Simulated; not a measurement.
Adsorption energy and surface dipole of Cl on the 1x1 (0001) surface of hexagonal WC (cut with top plane W), one in a 1x1 cell, started at the site 'bridge W-W (span 2.9 Å)', worked from the runs' numbers; total energies count from the potentials' own zero.

Host crystal: hexagonal WC, a metal or without a clear band gap (PBE).

These are PBE (plane waves to 420 eV, PAW) values and carry that method's errors.

Slab: 8 atoms, 8.4 Å thick at the start under the adsorbate (thin: gaps and levels are the slab's own); k 12x12x1, smearing 0.1 eV, dipole-corrected; 3 atoms held, the rest relaxed; symmetry of the start imposed; no spin, no spin-orbit, no U, no dispersion correction. At the end it is bonded to 3 W. In PBE it is, or lies within 0.03 eV of, the lowest of the starts that converged.

| quantity | value |
|---|---|
| slab with the adsorbate | -43370.932 eV |
| clean slab, same cell and mesh | -42289.908 eV |
| reference, ½ Cl2(g) | -1079.444 eV |
| area of the cell | 7.39 Å² |
| change of the step from the bottom to the top vacuum level | -0.778 eV |

Q: What is the adsorption energy against this reference?

A: E(slab + adsorbate) − E(slab) − E(reference) = -1.58 eV, so in this state the adsorbate is more stable than in the reference, at a coverage of 13.52 a nm².

Q: What dipole does adsorption add to the slab along the outward normal (Helmholtz relation, ε₀ = 0.005526 e/(V·Å))?

A: p = −ε₀·A·ΔV = 0.032 e·Å = 0.15 D; its positive end points to the vacuum, which lowers the vacuum level.
